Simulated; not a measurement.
## BN: response to strain

Consider BN in the zinc blende structure (space group F-43m, No. 216).

```
CELL_PARAMETERS angstrom
      0.00000     1.81234     1.81234
      1.81234     0.00000     1.81234
      1.81234     1.81234     0.00000
ATOMIC_POSITIONS crystal
  B  0.00000 0.00000 0.00000
  N  0.25000 0.25000 0.25000
```

Cartesian axes are those of the cell as printed.

Strains are applied to the cell and any free atomic positions relax.

Method: Kohn–Sham DFT with the PBE functional, run with PAW and 420 eV plane waves, no spin-orbit coupling.

Notes on the quantities. energy relative to the base: free energy F.

```csv
uniaxial strain ε_zz (%),energy relative to the base (meV/atom)
0,0.0
0.5,0.4
1,1.4
1.5,?
2,5.7
2.5,8.9
3,12.7
```

Question: Fit ΔE = Aε² + Bε³ (ε in %) to the rows shown and predict the withheld row.

Answer: Least squares on the printed values gives A = 1.46 and B = -0.014 meV/atom (largest residual 0.0 meV/atom); this predicts 3.2 meV/atom, and the run gives 3.2 meV/atom, in agreement.

No phonon test of stability was made.
